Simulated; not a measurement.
TiO2, response to strain and stress

Take TiO2 in the rutile structure (space group P4_2/mnm, No. 136; a = 4.643 Å, c = 2.964 Å) as the base. Axes: x, y, z lie along a, b, c of the conventional cell.

Atoms relax in every strained cell; under biaxial strain the out-of-plane vector relaxes, under stress the whole cell.

Calculations: PBE (PAW; 420 eV plane waves; no spin-orbit coupling).

Candidates:
(a) 5 GPa uniaxial compression along z
(b) biaxial strain −0.95 %, plane normal [001]
(c) isotropic strain −1.57 %

For the base:

* **Width of the top valence band**: 1.56 eV

Q: Order them by width of the top valence band, lowest first.

A: (a) 5 GPa uniaxial compression along z (1.54 eV), (b) biaxial strain −0.95 %, plane normal [001] (1.60 eV), (c) isotropic strain −1.57 % (1.65 eV)

Relaxations keep the symmetry that start and load share; stability was not tested. No spin polarisation for TiO2.
